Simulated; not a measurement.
**A computed series for ZnGeP2: pressure series**

The parent structure is ZnGeP₂ in the chalcopyrite structure (space group I-42d, No. 122; a = 5.447 Å, c = 10.730 Å).

Cell and atoms are relaxed at each pressure.

Level of theory: plane-wave PAW DFT at the r2SCAN level (unnamed code 500 eV), no spin-orbit coupling.

```csv
case,volume per atom,smallest direct gap,width of the top valence band,band gap
base,19.90 Å³,1.63 eV,1.49 eV,1.43 eV
pressure −2 GPa,20.40 Å³,1.67 eV,1.43 eV,1.46 eV
pressure −1 GPa,20.14 Å³,1.65 eV,1.46 eV,1.44 eV
pressure 0.9 GPa,19.69 Å³,1.60 eV,1.51 eV,1.42 eV
pressure 2.1 GPa,19.43 Å³,1.57 eV,1.55 eV,1.40 eV
pressure 4.5 GPa,18.97 Å³,1.52 eV,1.61 eV,1.36 eV
pressure 9 GPa,18.23 Å³,1.42 eV,1.72 eV,1.29 eV
pressure 15 GPa,17.43 Å³,1.30 eV,1.85 eV,1.20 eV
pressure 22.5 GPa,[?],[?],[?],[?]
pressure 30 GPa,15.99 Å³,1.05 eV,2.11 eV,1.00 eV
```

Q: What belongs in the blanks?

A: 
- pressure 22.5 GPa, volume per atom: 16.63 Å³
- pressure 22.5 GPa, smallest direct gap: 1.17 eV
- pressure 22.5 GPa, width of the top valence band: 1.99 eV
- pressure 22.5 GPa, band gap: 1.10 eV

Load acts through the strain it causes; cell and atoms are relaxed under it. Whether these cells are dynamically stable was not tested. No other phases were tried under pressure.
